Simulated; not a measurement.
In a bare CoAl wire along [100], square section, 13 atoms a period, spin-degenerate bands cross the Fermi level 16 times between Γ and the zone edge.

Computed with PBE (plane waves to 420 eV, PAW). Mesh 1×1×22. No spin polarisation, so a magnetic state wasn't tested. It repeats along c; a and b span vacuum. An idealised model, cut from the bulk lattice. Symmetry and one short period hold its shape; lower forms weren't sought.

Problem. What are the conductance and the two-terminal resistance of a perfect, endless piece?

Solution. Each crossing on the half of the zone with k > 0 has a partner at −k, so it gives one mode in each direction. Counting spin there are 32 modes, each carrying e²/h = 38.74 μS. G = 32 × 38.74 = 1239.7 μS and R = 1/G = 0.81 kΩ, whatever the length. Scattering by phonons, roughness and contacts can only raise R.
